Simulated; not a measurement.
BAs under load (space group I-4m2), r2SCAN with spin-orbit coupling, rigid bands. Condition of this run: uniaxial stress along [001] of 3.2 GPa (compression positive) (the target of the relaxation). Band gap 1.07 eV, N_c = 1.13e19 cm⁻³ and N_v = 3.50e18 cm⁻³ at 300 K, conductivity masses along y (a = (0.00, 2.39, 2.35) Å; b = (2.39, 0.00, 2.35) Å; c = (2.39, 2.39, 0.00) Å) of 0.218 mₑ (electrons) and 0.282 mₑ (holes). Take k_BT = 0.02585 eV.

Problem. A film of it is 8 nm thick, with its normal along the direction named. Estimate the confinement energies in an infinite well.

Solution. ħ²π²/(2m t²) = 0.376 eV·nm²/(m/mₑ × t²) gives 27.0 meV for electrons and 20.8 meV for holes, so the gap would widen to about 1.12 eV. Finite barriers and nonparabolic bands lower this, and with several valleys or bands the heaviest mass along the normal sets the lowest level, not this average.

Problem. What thermal injection velocity √(2k_BT/πm) limits a ballistic channel along the direction named?

Solution. 1.15e7 cm/s for electrons and 1.01e7 cm/s for holes, a ratio of √(m_h/m_e) = 1.14, for dilute carriers.

Problem. Find the intrinsic carrier density and the intrinsic Fermi level.

Solution. n_i = √(N_c N_v) exp(−E_g/2k_BT) = 6.29e18 × exp(−20.69) = 6.5e9 cm⁻³. The level lies (k_BT/2) ln(N_v/N_c) = -15 meV from mid-gap (positive towards the conduction band). Each 0.1 eV added to the gap lowers n_i by a factor of 6.9.

Rigid bands with the computed gap; masses take one relaxation time for all states. Geometry: cell and atoms relaxed with PBEsol.
